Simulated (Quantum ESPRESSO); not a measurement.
## Worked example: self-consistent single point of KI (Fm-3m, 2 atoms in the cell) in Quantum ESPRESSO

Level of theory: PBE, SSSP 1.1.2 efficiency (PBE) pseudopotentials (plane waves; Quantum ESPRESSO 7.5).

Input as run:

```fortran
&CONTROL
 calculation = 'scf'
 prefix = 'pwscf'
 outdir = './out'
 pseudo_dir = './'
 tprnfor = .true.
 tstress = .true.
/
&SYSTEM
 ibrav = 0
 nat = 2
 ntyp = 2
 ecutwfc = 50
 ecutrho = 400
 occupations = 'smearing'
 smearing = 'fd'
 degauss = 0.0036749
/
&ELECTRONS
 conv_thr = 1.0e-11
 mixing_beta = 0.4
/
ATOMIC_SPECIES
K     39.0983  K.pbe-spn-kjpaw_psl.1.0.0.UPF
I    126.9045  I.pbe-n-kjpaw_psl.0.2.UPF
ATOMIC_POSITIONS {angstrom}
K     0.000000000    0.000000000    0.000000000
I     3.556605000    3.556605000    3.556605000
K_POINTS {automatic}
7 7 7  0 0 0
CELL_PARAMETERS {angstrom}
   0.000000000     3.556605000     3.556605000
   3.556605000     0.000000000     3.556605000
   3.556605000     3.556605000     0.000000000
```

The program printed (abridged):

```
     file K.pbe-spn-kjpaw_psl.1.0.0.UPF: wavefunction(s)  3S renormalized
     Message from routine setup:
     using ibrav=0 with symmetry is DISCOURAGED, use correct ibrav instead
     G-vector sticks info
     --------------------
     sticks:   dense  smooth     PW     G-vecs:    dense   smooth      PW
     Sum        2491    1261    367                81931    29003    4621

     bravais-lattice index     =            0
     lattice parameter (alat)  =       9.5049  a.u.
     unit-cell volume          =     607.2024 (a.u.)^3
     number of atoms/cell      =            2
     number of atomic types    =            2
     number of electrons       =        16.00
     number of Kohn-Sham states=           12
     kinetic-energy cutoff     =      50.0000  Ry
     charge density cutoff     =     400.0000  Ry
     scf convergence threshold =      1.0E-11
     mixing beta               =       0.4000
     number of iterations used =            8  plain     mixing
     Exchange-correlation= SLA  PW   PBX  PBC
                           (   1   4   3   4   0   0   0)

     crystal axes: (cart. coord. in units of alat)
               a(1) = (   0.000000   0.707107   0.707107 )
               a(2) = (   0.707107   0.000000   0.707107 )
               a(3) = (   0.707107   0.707107   0.000000 )

     reciprocal axes: (cart. coord. in units 2 pi/alat)
               b(1) = ( -0.707107  0.707107  0.707107 )
               b(2) = (  0.707107 -0.707107  0.707107 )
               b(3) = (  0.707107  0.707107 -0.707107 )

     ./K.pbe-spn-kjpaw_psl.1.0.0.UPF
     Pseudo is Projector augmented-wave + core cor, Zval =  9.0
     Shape of augmentation charge: PSQ
     Using radial grid of 1165 points,  6 beta functions with:
     Q(r) pseudized with 0 coefficients

     ./I.pbe-n-kjpaw_psl.0.2.UPF
     Pseudo is Projector augmented-wave + core cor, Zval =  7.0
     Shape of augmentation charge: PSQ
     Using radial grid of 1247 points,  4 beta functions with:
     Q(r) pseudized with 0 coefficients

     atomic species   valence    mass     pseudopotential
     K                 9.00    39.09830     K ( 1.00)
     I                 7.00   126.90450     I ( 1.00)

     48 Sym. Ops., with inversion, found

   Cartesian axes

     site n.     atom                  positions (alat units)
         1        K      tau(   1) = (   0.0000000   0.0000000   0.0000000  )
         2        I      tau(   2) = (   0.7071068   0.7071068   0.7071068  )

     number of k points=    20  Fermi-Dirac smearing, width (Ry)=  0.0037
                       cart. coord. in units 2pi/alat
        k(    1) = (   0.0000000   0.0000000   0.0000000), wk =   0.0058309
        k(    2) = (   0.1010153   0.1010153  -0.1010153), wk =   0.0466472
        k(    3) = (   0.2020305   0.2020305  -0.2020305), wk =   0.0466472
   [... 17 lines left out ...]

     Dense  grid:    81931 G-vectors     FFT dimensions: (  64,  64,  64)

     Smooth grid:    29003 G-vectors     FFT dimensions: (  45,  45,  45)

     Initial potential from superposition of free atoms

     starting charge      15.9811, renormalised to      16.0000

     Self-consistent Calculation

     iteration #  1     ecut=    50.00 Ry     beta= 0.40
     Davidson diagonalization with overlap
     ethr =  1.00E-02,  avg # of iterations =  7.3

     Threshold (ethr) on eigenvalues was too large:
     Diagonalizing with lowered threshold

     Davidson diagonalization with overlap
     ethr =  1.82E-04,  avg # of iterations =  7.2

     total energy              =    -492.14006079 Ry
     estimated scf accuracy    <       0.02722085 Ry

     iteration #  2     ecut=    50.00 Ry     beta= 0.40
     Davidson diagonalization with overlap
     ethr =  1.70E-04,  avg # of iterations =  2.0

     total energy              =    -492.14308964 Ry
     estimated scf accuracy    <       0.00320317 Ry

     iteration #  3     ecut=    50.00 Ry     beta= 0.40
     Davidson diagonalization with overlap
     ethr =  2.00E-05,  avg # of iterations =  6.2

     total energy              =    -492.14381070 Ry
     estimated scf accuracy    <       0.00049574 Ry

   [... 6 blocks of this kind left out ...]

     iteration # 10     ecut=    50.00 Ry     beta= 0.40
     Davidson diagonalization with overlap
     ethr =  1.60E-13,  avg # of iterations =  4.1

     total energy              =    -492.14391019 Ry
     estimated scf accuracy    <          2.3E-11 Ry

     iteration # 11     ecut=    50.00 Ry     beta= 0.40
     Davidson diagonalization with overlap
     ethr =  1.42E-13,  avg # of iterations =  2.0

     End of self-consistent calculation

          k = 0.0000 0.0000 0.0000 (  3695 PWs)   bands (ev):

   -27.3209 -10.8067 -10.8067 -10.8067  -9.2603   1.2123   1.2123   1.2123
     5.1297   7.6882   7.6882   7.6882

          k = 0.1010 0.1010-0.1010 (  3626 PWs)   bands (ev):

   -27.3205 -10.8338 -10.8072 -10.8072  -9.2109   0.9009   1.1473   1.1473
     5.6018   7.6119   7.9048   7.9048

   [... 18 blocks of this kind left out ...]

     the Fermi energy is     3.0011 ev

!    total energy              =    -492.14391019 Ry
     estimated scf accuracy    <          3.7E-12 Ry
     smearing contrib. (-TS)   =      -0.00000000 Ry
     internal energy E=F+TS    =    -492.14391019 Ry

     The total energy is F=E-TS. E is the sum of the following terms:
     one-electron contribution =     -28.03914780 Ry
     hartree contribution      =      19.45761822 Ry
     xc contribution           =     -53.06122656 Ry
     ewald contribution        =     -54.55567544 Ry
     one-center paw contrib.   =    -375.94547861 Ry

     convergence has been achieved in  11 iterations

     Forces acting on atoms (cartesian axes, Ry/au):

     atom    1 type  1   force =     0.00000000    0.00000000    0.00000000
     atom    2 type  2   force =    -0.00000000   -0.00000000    0.00000000

     Total force =     0.000000     Total SCF correction =     0.000000

          total   stress  (Ry/bohr**3)                   (kbar)     P=        2.48
   0.00001688   0.00000000   0.00000000            2.48        0.00        0.00
   0.00000000   0.00001688   0.00000000            0.00        2.48        0.00
   0.00000000   0.00000000   0.00001688            0.00        0.00        2.48

   JOB DONE.
```

The run converged in 11 iterations.

The starting cell comes from a database of computed structures (which also holds hypothetical and non-ambient phases and stackings), without a prior relaxation at this level. Its lattice was rescaled by a random factor within 2.5 % of one.
